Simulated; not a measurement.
zinc blende GaSb, (001) cell, on its own PBE lattice.

```yaml
crystal:
  lattice:
    - [4.39963, 0.00000, 0.00000]
    - [0.00000, 4.39963, 0.00000]
    - [0.00000, 0.00000, 6.20110]
  atoms:
    - { symbol: Ga, position: [0.00000, 0.00000, 0.00000] }
    - { symbol: Sb, position: [0.50000, 0.00000, 0.25000] }
    - { symbol: Ga, position: [0.50000, 0.50000, 0.50000] }
    - { symbol: Sb, position: [0.00000, 0.50000, 0.75000] }
```

Methods: PBE (plane waves to 420 eV, PAW); r2SCAN (plane waves to 500 eV, PAW); PBE with spin-orbit coupling (plane waves to 420 eV, PAW); HSE06 (plane waves to 420 eV, PAW). Geometries and values that name no level are of the first. Values not marked SOC have no spin–orbit coupling. Its k-point mesh 7×7×5, Fermi–Dirac width 0.01 eV. HSE06 ran on meshes of its own (5×5×3); its edges and gaps are taken over the mesh and over extra points off it, mostly where PBE has its edges.

All levels ran on one geometry.

```json
[
 {"level": "PBE", "mesh": "7×7×5", "gap (eV)": "under 0.05", "valence edge over the mean potential (eV)": "–", "conduction edge (eV)": "–"},
 {"level": "r2SCAN", "mesh": "7×7×5", "gap (eV)": "0.10", "valence edge over the mean potential (eV)": "–", "conduction edge (eV)": "–"},
 {"level": "HSE06", "mesh": "5×5×3", "gap (eV)": "___", "valence edge over the mean potential (eV)": "___", "conduction edge (eV)": "___"},
 {"level": "PBE+SOC", "mesh": "7×7×5", "gap (eV)": "under 0.05", "valence edge over the mean potential (eV)": "–", "conduction edge (eV)": "–"}
]
```

Problem. Fill in the missing entries.

Solution. 
- HSE06, gap (eV): 0.42
- HSE06, valence edge over the mean potential (eV): 1.93
- HSE06, conduction edge (eV): 2.35
